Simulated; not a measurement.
Band offset of BeTe/CdS (001) on BeTe by the potential line-up, from a (001) superlattice of 15 double layers of BeTe and 5 of CdS (both in the zinc blende type), in-plane lattice that of BeTe; the cell holds Be15Te15Cd5S5; its two interfaces are unlike, and offsets are their mean (CdS held in this type, which need not be the stable form). Offsets are the edge of CdS less that of BeTe.

Levels used, each named beside its values: PBE (plane waves to 420 eV, PAW); r2SCAN (plane waves to 500 eV, PAW); HSE06 (plane waves to 420 eV, PAW). Geometries and values that name no level are of the first. Scalar-relativistic, without spin–orbit coupling; with elements this heavy it can move edges by tenths of an eV. Its k-point mesh 6×6×1, Fermi–Dirac width 0.01 eV. HSE06 ran on meshes of its own (5×5×4, 5×5×3); its edges and gaps are taken over the mesh and over extra points off it, mostly where PBE has its edges.

| quantity (eV) | BeTe | CdS |
|---|---|---|
| valence edge over the bulk's mean potential (HSE06) | 0.481 | 0.629 |
| conduction edge over the same (HSE06) | 3.182 | 2.605 |

In the superlattice the mean electrostatic potential energy in CdS lies -1.196 eV against that in BeTe (PBE).

Task: Work out the offsets and the type of alignment.

Result: Valence: 0.629 − (0.481) + (-1.196) = -1.048 eV. Conduction: 2.605 − (3.182) + (-1.196) = -1.773 eV. The junction is type II (staggered).
